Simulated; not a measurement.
A stack in vacuum: 2 layers of BP-ML, started at antiparallel, shifted by (1/3,2/3) (BP-ML is planar boron phosphide; facing P atop P, which symmetry holds and which is mostly a maximum against sliding; BP-ML a predicted or substrate-bound sheet, here free).

Methods: PBE+D3(BJ) (plane waves to 420 eV, PAW); PBE (plane waves to 420 eV, PAW); r2SCAN (plane waves to 500 eV, PAW); HSE06 (plane waves to 420 eV, PAW). Geometries and values that name no level are of the first. Spin–orbit coupling is left out; PBE gaps are too small against experiment. Its k-point mesh 12×12×1, Fermi–Dirac width 0.01 eV. HSE06 ran on meshes of its own (9×9×1); its edges and gaps are taken over the mesh and over extra points off it, mostly where PBE has its edges. A dipole correction is on.

Problem. Predict its spacing, binding and gap.

Solution. The gap between facing atomic planes is 3.78 Å and the step of the vacuum level across the stack (top less bottom) is 0.00 eV. The interaction energy of the frozen layers is -15.6 meV/Å². The interaction energy without the D3 term at this geometry is +3.8 meV/Å² and the interaction energy at r2SCAN, without a dispersion term, at this geometry is -2.1 meV/Å². The r2SCAN gap over the mesh and listed points off it is 0.53 eV, the spacing and interaction energy when relaxed at plain PBE (a flat surface, so the spacing is loose) is 4.9 Å and -0.5 meV/Å² and the PBE gap over the mesh and listed points off it is 0.39 eV, direct. The valence and conduction edges under the vacuum level of the lower face is 4.68 and 4.29 eV and the HSE06 gap at the same geometry is 0.75 eV.
